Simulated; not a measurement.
# GaSb: element substitutions

The parent structure is GaSb in the zinc blende structure (space group F-43m, No. 216; a = 6.1114 Å).

Each row replaces one element on all its sites; cell and atoms are relaxed.

Method: PBEsol, no spin-orbit coupling.

```csv
variant,band gap,density
base,zero,5.57 g/cm³
Sb → N,1.70 eV,6.11 g/cm³
Ga → V,zero,5.11 g/cm³
Sb → Sn,zero,5.43 g/cm³
Sb → Al,zero,3.23 g/cm³
```

Other magnetic orders, which the real material may have, were not ruled out. Spin-orbit coupling, missing from the scalar runs, can matter with Sb. No phonon test of stability was made. As relaxed here, VSb, GaSn and AlGa are hypothetical phases, not in the database extracts checked. Spin-polarised in the final run: VSb; the other runs are not. Gaps under 0.05 eV, about the width of the smearing, are given as zero. This is not the structure that GaN has at room temperature and ambient pressure. The zero or small gap of GaSb can change with the level of theory.
